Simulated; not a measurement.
Start from CsI in the CsCl type structure (space group Pm-3m, No. 221; a = 4.6669 Å). Axes: x, y, z lie along the cube axes.

One thing is altered: uniaxial stress, 2 GPa compression along x, with the cell and atoms free to relax against it.

The values are results of plane-wave PAW DFT at the PBE level (unnamed code 420 eV), no spin-orbit coupling, not measurements.

Problem. Give the band edges at the high-symmetry points of the new zone, measured from its valence-band maximum.

Solution. 
```
point  valence edge (eV)  conduction edge (eV)
-----  -----------------  --------------------
Γ                  -0.07                  3.37
X                  -0.17                  4.68
M                   0.00                  3.77
Z                  -0.67                  5.02
R                  -0.46                  3.96
A                  -1.56                  6.62
```

The gap is 3.37 eV, indirect, M → Γ.

Spin-orbit coupling, missing from the scalar runs, can matter with I. Load acts through the strain it causes; cell and atoms are relaxed under it. Beyond what the load breaks, stability against distortions was not tested. k-point labels follow each cell's own Brillouin zone.
